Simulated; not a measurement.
Start of a relaxation of WTe2 on WTe2 (WTe2 trigonal-prismatic (1H), a metastable form; facing atoms over hollows or bridges):

```yaml
crystal:
  lattice:
    - [3.51016, 0.00000, 0.00000]
    - [-1.75508, 3.03989, 0.00000]
    - [0.00000, 0.00000, 28.34000]
  atoms:
    - { symbol: Te, position: [0.66667, 0.33333, 0.31757] }
    - { symbol: W, position: [0.33333, 0.66667, 0.38144] }
    - { symbol: Te, position: [0.66667, 0.33333, 0.44531] }
    - { symbol: Te, position: [0.00000, 0.00000, 0.55469] }
    - { symbol: W, position: [0.66667, 0.33333, 0.61856] }
    - { symbol: Te, position: [0.00000, 0.00000, 0.68243] }
```

Level of theory: PBE+D3(BJ) (plane waves to 420 eV, PAW). Spin–orbit coupling is left out. Its k-point mesh 9×9×1, Fermi–Dirac width 0.01 eV. A dipole correction is on.

Held fixed: the whole cell; free forces relaxed under 0.012 eV/Å.

Q: What does it relax into, and how much energy is released?

A: The energy falls by 0.013 eV, and the end has space group P3m1, which the start had and the run cannot lower; the largest move of an atom within the cell is 0.103 Å (Te1).

```yaml
crystal:
  lattice:
    - [3.51016, 0.00000, 0.00000]
    - [-1.75508, 3.03989, 0.00000]
    - [0.00000, 0.00000, 28.34000]
  atoms:
    - { symbol: Te, position: [0.66667, 0.33333, 0.31395] }
    - { symbol: W, position: [0.33333, 0.66667, 0.37830] }
    - { symbol: Te, position: [0.66667, 0.33333, 0.44251] }
    - { symbol: Te, position: [0.00000, 0.00000, 0.55743] }
    - { symbol: W, position: [0.66667, 0.33333, 0.62177] }
    - { symbol: Te, position: [0.00000, 0.00000, 0.68605] }
```
